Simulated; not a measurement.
Data:

End structure of the (221) surface of diamond in its 1x1 cell, relaxed from an ideal cut (the real face may reconstruct), outermost plane spacing 0.30 Å in the ideal cut, from a spin-polarised start (in the relaxation 2 C–C bonds broke):

```
CELL_PARAMETERS angstrom
      2.52547     0.00000     0.00000
      0.00000     7.57640     0.00000
      0.00000     0.00000    28.00000
ATOMIC_POSITIONS crystal
  C  0.00000 0.59365 0.29715
  C  0.50000 0.67668 0.30739
  C  0.50000 0.31483 0.30686
  C  0.00000 0.39952 0.29826
  C  0.00000 0.05139 0.33675
  C  0.50000 0.15542 0.33887
  C  0.50000 0.77523 0.35469
  C  0.00000 0.88486 0.36482
  C  0.00000 0.50672 0.38406
  C  0.50000 0.61056 0.38908
  C  0.50000 0.22307 0.39771
  C  0.00000 0.33242 0.40797
  C  0.00000 0.94312 0.41937
  C  0.50000 0.05487 0.42940
  C  0.50000 0.66948 0.44279
  C  0.00000 0.77967 0.45252
  C  0.00000 0.38763 0.46310
  C  0.50000 0.49970 0.47332
  C  0.50000 0.11019 0.48352
  C  0.00000 0.22040 0.49413
  C  0.00000 0.83516 0.50587
  C  0.50000 0.94536 0.51648
  C  0.50000 0.55586 0.52668
  C  0.00000 0.66792 0.53690
  C  0.00000 0.27589 0.54748
  C  0.50000 0.38608 0.55721
  C  0.50000 0.00068 0.57060
  C  0.00000 0.11243 0.58063
  C  0.00000 0.72313 0.59203
  C  0.50000 0.83249 0.60229
  C  0.50000 0.44500 0.61092
  C  0.00000 0.54883 0.61594
  C  0.00000 0.17069 0.63518
  C  0.50000 0.28032 0.64531
  C  0.50000 0.90013 0.66113
  C  0.00000 0.00417 0.66325
  C  0.00000 0.65603 0.70174
  C  0.50000 0.74073 0.69314
  C  0.50000 0.37888 0.69261
  C  0.00000 0.46191 0.70285
```

Model: 40-atom slab, 11.6 Å thick at the start, 10x4x1 mesh, Fermi-Dirac 0.025 eV, dipole correction, all atoms relaxed; start symmetry kept, larger cells not searched; spin-polarised from one start with parallel moments (other orders not tried), ending with about 3.4 μB a cell, a value that depends on the mesh; orders that need a larger cell were not tried, no spin-orbit, no U. The slab shows no gap over 0.04 eV on its mesh.

**Question.** What ionisation potential (bulk valence edge below the top vacuum level) does PBE run with an electronic-structure code give?

**Answer.** 6.09 eV

**Question.** Give the surface energy (mean of both faces) at the level PBE.

**Answer.** 301 meV/Å²
